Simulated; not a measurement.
**PBE against PBEsol: Sn, Sn → Co**

Start from Sn (space group I4_1/amd, No. 141; a = 5.947 Å, c = 3.212 Å).

(Cell as relaxed with PBE.)

Levels (PAW, earlier PAW set): PBE (420 eV, without spin-orbit coupling); PBEsol (420 eV, without spin-orbit coupling).

Each level relaxes its own structure.

```
base                         PBE       PBEsol
-------------------  -----------  -----------
volume per atom         28.40 Å³     26.86 Å³
lattice parameter a  11.238 bohr  11.023 bohr
band gap                    zero         zero
```

It is then changed as follows: Co takes the place of Sn on all its sites; the structure is relaxed again.

| quantity | PBE | PBEsol |
|---|---|---|
| c/a ratio | 0.530 | [?] |
| lattice parameter a | 8.509 bohr | [?] |
| magnetic state | ferromagnetic | [?] |
| band gap | zero | [?] |

### Question
What does PBEsol give?

### Answer

- c/a ratio, PBEsol: 0.531
- lattice parameter a, PBEsol: 8.367 bohr
- magnetic state, PBEsol: ferromagnetic
- band gap, PBEsol: zero

PBE's lattice parameter a lies 0.142 bohr above PBEsol's (1.7 %); the two agree on the magnetic state and band gap. Neither level is exact; PBEsol is the comparison here, not a measurement.

Other magnetic orders, which the real material may have, were not ruled out. Whether these cells are dynamically stable was not tested. As relaxed here, Co is a hypothetical phase, not in the database extracts checked.
